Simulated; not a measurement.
**What pressure −2 GPa does to HgSe**

The reference is HgSe in the zinc blende structure (space group F-43m, No. 216; a = 6.063 Å).

One thing is altered: hydrostatic tension (pressure −2 GPa).

The values are results of LDA/PAW, scalar-relativistic without spin-orbit coupling, not measurements. Settings: 9×9×9 k-points, 0.05 eV Fermi–Dirac smearing.

```tsv
quantity	base	changed	shift
shortest interatomic distance	4.961 bohr	5.025 bohr	+0.064 bohr
enthalpy H = E + PV relative to the base's energy	–	-0.35 eV/atom	–
band gap	zero	zero	–
```

Cost of the whole job for the changed cell (relaxation, final SCF and bands): around 20 core-seconds (rough).

The mesh was chosen for an insulator and is coarse for the gapless case. Spin-orbit coupling, missing from the scalar runs, can matter with Hg. Load acts through the strain it causes; cell and atoms are relaxed under it. No phonon test of stability was made. All final runs are without spin polarisation. The zero gap is no artefact of the functional: zinc blende HgSe is a semimetal with inverted bands, whose highest filled and lowest empty levels meet at Γ by symmetry.
